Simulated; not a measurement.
**Hf, element substitutions**

Start from Hf in the hcp (Mg type) structure (space group P6_3/mmc, No. 194).

```xyz
2
Lattice="3.1979 0.0000 0.0000 -1.5990 2.7695 0.0000 0.0000 0.0000 5.0473" Properties=species:S:1:pos:R:3 pbc="T T T"
Hf     0.0000     1.8463     3.7855
Hf     1.5990     0.9232     1.2618
```

Each row replaces one element on all its sites; cell and atoms are relaxed.

The values are results of r2SCAN (plane waves to 500 eV, PAW, without spin-orbit coupling), not measurements.

```
variant  volume per atom  c/a ratio
-------  ---------------  ---------
base            22.35 Å³      1.578
Hf → Ca         43.41 Å³      1.644
Hf → Ta         18.48 Å³      1.773
Hf → V          13.64 Å³      1.796
Hf → Ti         17.30 Å³      1.579
```

Swap products start from the parent's structure and symmetry; they can be hypothetical, and stability was not tested. Starting moments died away in a run here; a magnetic solution may still exist. No spin polarisation for Ta and Ti.

The program is a quantum-chemistry and plane-wave code.
